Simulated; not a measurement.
**O on the 1x1 (0001) surface of hcp Ti, one in a 2x2 cell, started at the site 'hollow Ti-Ti-Ti over Ti at depth 2.2 Å'**

All values below come from PBE (plane waves to 420 eV, PAW).

Set-up: 17 atoms, 6.8 Å thick at the start under the adsorbate (thin: gaps and levels are the slab's own); mesh 6x6x1; 0.1 eV smearing; dipole correction on; 8 atoms held, the rest relaxed; symmetry of the start imposed; no spin, no spin-orbit, no U, no dispersion correction. At the end it is bonded to 3 Ti. In PBE this state lies 0.30 eV over the lowest of the starts that converged ('bridge Ti-Ti (span 2.9 Å)').

| Property | Result |
|---|---|
| adsorption energy against ½ O2(g) | -5.58 eV |
| work function of the top face | 4.21 eV |
| change of the work function | -0.18 eV |
| change of the step from the bottom to the top vacuum level, against the clean slab | -0.17 eV |
| energy released by relaxation | 1.78 eV |
| height of the binding atom over the mean of the host atoms within 0.3 Å of the top one | 0.914 Å |
| nearest host atoms of the binding atom | Ti at 1.95 Å, Ti at 1.95 Å, Ti at 1.95 Å |
| largest move of a host atom | 0.17 Å |
| cost | very roughly 8 core-minutes |

A negative adsorption energy means that the adsorbate is more stable on the surface than in its reference.
